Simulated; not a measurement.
Time series of an NVE run of WSi2 (C11b type), cell Si36W18, started from the crystal, held near 10 GPa [in the run: it stayed crystalline; density 10.06 g/cm³]. Level of theory: PBE (plane waves, PAW). Free energies are counted from the first row's. On the run's last frame a denser k-mesh moved the forces by 0.060 eV/Å rms, the static pressure by 0.09 GPa and the free energy by 2 meV/atom, which is about how far such values are converged.

```json
[
 {"t (fs)": "0.0", "F − F0 (eV)": "0.000", "E_kin (eV)": "1.978", "P (GPa)": "10.26"},
 {"t (fs)": "84.0", "F − F0 (eV)": "-0.262", "E_kin (eV)": "2.239", "P (GPa)": "10.11"},
 {"t (fs)": "168.0", "F − F0 (eV)": "-0.172", "E_kin (eV)": "2.149", "P (GPa)": "9.79"},
 {"t (fs)": "252.0", "F − F0 (eV)": "-0.196", "E_kin (eV)": "2.173", "P (GPa)": "9.80"},
 {"t (fs)": "336.0", "F − F0 (eV)": "-0.552", "E_kin (eV)": "2.528", "P (GPa)": "9.70"},
 {"t (fs)": "420.0", "F − F0 (eV)": "0.019", "E_kin (eV)": "1.958", "P (GPa)": "10.19"},
 {"t (fs)": "504.0", "F − F0 (eV)": "0.142", "E_kin (eV)": "1.836", "P (GPa)": "10.23"},
 {"t (fs)": "588.0", "F − F0 (eV)": "-0.395", "E_kin (eV)": "2.372", "P (GPa)": "9.79"},
 {"t (fs)": "672.0", "F − F0 (eV)": "0.144", "E_kin (eV)": "1.834", "P (GPa)": "9.94"},
 {"t (fs)": "756.0", "F − F0 (eV)": "-0.153", "E_kin (eV)": "2.129", "P (GPa)": "9.83"},
 {"t (fs)": "840.0", "F − F0 (eV)": "-0.447", "E_kin (eV)": "2.423", "P (GPa)": "9.91"},
 {"t (fs)": "924.0", "F − F0 (eV)": "-0.072", "E_kin (eV)": "2.049", "P (GPa)": "10.15"},
 {"t (fs)": "1008.0", "F − F0 (eV)": "-0.209", "E_kin (eV)": "2.186", "P (GPa)": "10.12"},
 {"t (fs)": "1092.0", "F − F0 (eV)": "-0.412", "E_kin (eV)": "2.388", "P (GPa)": "9.73"},
 {"t (fs)": "1176.0", "F − F0 (eV)": "-0.262", "E_kin (eV)": "2.238", "P (GPa)": "9.79"},
 {"t (fs)": "1260.0", "F − F0 (eV)": "-0.225", "E_kin (eV)": "2.202", "P (GPa)": "9.82"},
 {"t (fs)": "1344.0", "F − F0 (eV)": "-0.169", "E_kin (eV)": "2.145", "P (GPa)": "10.20"},
 {"t (fs)": "1428.0", "F − F0 (eV)": "-0.263", "E_kin (eV)": "2.239", "P (GPa)": "10.08"},
 {"t (fs)": "1512.0", "F − F0 (eV)": "-0.091", "E_kin (eV)": "2.068", "P (GPa)": "10.08"},
 {"t (fs)": "1596.0", "F − F0 (eV)": "0.256", "E_kin (eV)": "1.722", "P (GPa)": "9.98"},
 {"t (fs)": "1680.0", "F − F0 (eV)": "-0.207", "E_kin (eV)": "2.184", "P (GPa)": "9.89"},
 {"t (fs)": "1764.0", "F − F0 (eV)": "-0.109", "E_kin (eV)": "2.086", "P (GPa)": "9.90"},
 {"t (fs)": "1848.0", "F − F0 (eV)": "-0.130", "E_kin (eV)": "2.106", "P (GPa)": "10.18"},
 {"t (fs)": "1932.0", "F − F0 (eV)": "-0.419", "E_kin (eV)": "2.395", "P (GPa)": "9.90"},
 {"t (fs)": "2016.0", "F − F0 (eV)": "-0.038", "E_kin (eV)": "2.014", "P (GPa)": "10.14"},
 {"t (fs)": "2100.0", "F − F0 (eV)": "-0.217", "E_kin (eV)": "2.194", "P (GPa)": "9.71"},
 {"t (fs)": "2184.0", "F − F0 (eV)": "-0.012", "E_kin (eV)": "1.990", "P (GPa)": "9.86"},
 {"t (fs)": "2268.0", "F − F0 (eV)": "-0.024", "E_kin (eV)": "2.001", "P (GPa)": "10.11"},
 {"t (fs)": "2352.0", "F − F0 (eV)": "-0.165", "E_kin (eV)": "2.142", "P (GPa)": "10.22"},
 {"t (fs)": "2436.0", "F − F0 (eV)": "0.120", "E_kin (eV)": "1.857", "P (GPa)": "10.12"},
 {"t (fs)": "2520.0", "F − F0 (eV)": "0.098", "E_kin (eV)": "1.879", "P (GPa)": "9.86"}
]
```

Task: Estimate the mean temperature and pressure of the run and judge its energy conservation.

Result: With 3N − 3 = 159 degrees of freedom, T = 2⟨E_kin⟩/((3N − 3)k_B) = 310 K over all steps; mean pressure 9.97 GPa; F + E_kin drifts by 0.00 meV/atom per ps, negligible against the kinetic energy of 39 meV/atom.
